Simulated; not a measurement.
Element substitutions in VPbO3

The reference is VPbO3 in the cubic perovskite structure (space group Pm-3m, No. 221; a = 3.8448 Å; a cell from a computed database, its experimental status unchecked).

Each row replaces one element on all its sites; cell and atoms are relaxed.

The values are results of plane-wave PAW DFT at the PBEsol level (unnamed code 420 eV), no spin-orbit coupling, not measurements.

Before the change:

Lattice parameter a: 3.845 Å

Question: The aim is a lattice parameter a between 5.079 Å and 5.439 Å. Which of these changes reaches it?
A) Pb → Pt
B) O → Te
C) Pb → C

Answer: B, O → Te. It gives 5.229 Å; Pb → Pt gives 3.739 Å; Pb → C gives 3.673 Å. Changes not listed may reach it too

Other magnetic orders, which the real material may have, were not ruled out. Stability against distortions was not tested. As relaxed here, VPbTe3, VPtO3 and VCO3 are hypothetical phases, not in the database extracts checked. Seeded moments were not kept for the base. No Hubbard U is applied, and correlation can decide whether such a compound is a metal. Spin-polarised in the final run: VPbTe3, VPtO3 and VCO3; the other runs are not. An odd electron count without spin: VPbO3. Many cubic perovskites are stable only at high temperature; tilts and polar distortions were not tested.
